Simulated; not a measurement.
## TiPt (Pm-3m, No. 221; start mp-11552): enthalpy of formation by level of theory

No measured value is used here.

| level (code) | value (eV/atom) |
|---|---|
| LDA | … |
| PBE | -0.783 |
| PBEsol | -0.784 |

Problem. What belongs in the gaps?

Solution. 
- LDA, value (eV/atom): -0.796

Density-functional levels without +SOC have no spin–orbit coupling, which shifts binding energies of heavy elements. LDA, PBE, PBEsol: the relaxation could not lower the start's symmetry, so the cell can be a saddle point above a distorted one. Each level is taken at its own relaxed cell. The program's density-functional and Hartree–Fock values are scalar-relativistic unless marked +SOC, with PAW data made under PBE.

A start named mp-… is a Materials Project structure, which can be a computed phase never made.
